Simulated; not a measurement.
Subject: the formation energy of SiC4 (Fd-3m) from the elements. Reaction: Si (diamond) + 4 C (graphite) → SiC4 (Fd-3m). Negative: the products are lower in energy. The value is per atom of the solid.

SiC4 (Fd-3m), 10 atoms in the cell; this is a structure built by hand that this text hasn't matched to a measured one, k-point mesh 6×6×6 on the run's own vectors.
```
CELL_PARAMETERS angstrom
      0.00000     5.61889     5.61889
      5.61889     0.00000     5.61889
      5.61889     5.61889     0.00000
ATOMIC_POSITIONS crystal
  Si 0.50000 0.50000 0.50000
  Si 0.75000 0.75000 0.75000
  C  0.59358 0.59358 0.59358
  C  0.65642 0.65642 0.65642
  C  0.59358 0.21927 0.59358
  C  0.65642 0.03073 0.65642
  C  0.59358 0.59358 0.21927
  C  0.65642 0.65642 0.03073
  C  0.21927 0.59358 0.59358
  C  0.03073 0.65642 0.65642
```

Si (diamond, Fd-3m), 2 atoms in the cell, k-point mesh 10×10×10 on the run's own vectors. Conventional cell: a = 5.4214 Å, b = 5.4214 Å, c = 5.4214 Å, α = 90.00°, β = 90.00°, γ = 90.00°.

C (graphite, P6₃/mmc), 4 atoms in the cell, k-point mesh 18×18×6 on the run's own vectors. Conventional cell: a = b = 2.465 Å, c = 6.742 Å, α = β = 90.00°, γ = 120.00°.

Plane-wave PAW calculations with the program, its default PAW set, cutoff 420 eV, 500 eV for r2SCAN. The structures are at rest with PBE+D3(BJ); other levels are single points on them. HSE06 runs on coarser k-point meshes, mended by the PBE difference between the two meshes. Some cells are metallic or hold partly filled levels, where a hybrid on a coarse mesh is less sure. Neutral cells; Fermi-Dirac smearing of at most 0.05 eV in the solids, energies taken to zero width. The lattices are those relaxed with PBE+D3(BJ), so at other levels the solids can be strained, which adds to the spread. A dispersion term (D3(BJ), or D4 for r2SCAN) was computed beside these levels and is taken off wherever the name lacks it. Nuclei at rest; no vibrational terms. No structure search was made; lower ones may exist.

Question: What is the computed value (PBE)?

Answer: 0.81 eV/atom, for Si (diamond) + 4 C (graphite) → SiC4 (Fd-3m).

Question: List the value at the remaining levels and say how far they part.

Answer: 
| Functional | value (eV/atom) | less PBE |
|---|---|---|
| PBE+D3(BJ) | 0.92 | 0.11 |
| r2SCAN+D4 | 0.88 | 0.07 |
| HSE06 | 0.86 | 0.05 |

The levels span 0.11 eV/atom, from PBE (0.81) to PBE+D3(BJ) (0.92).
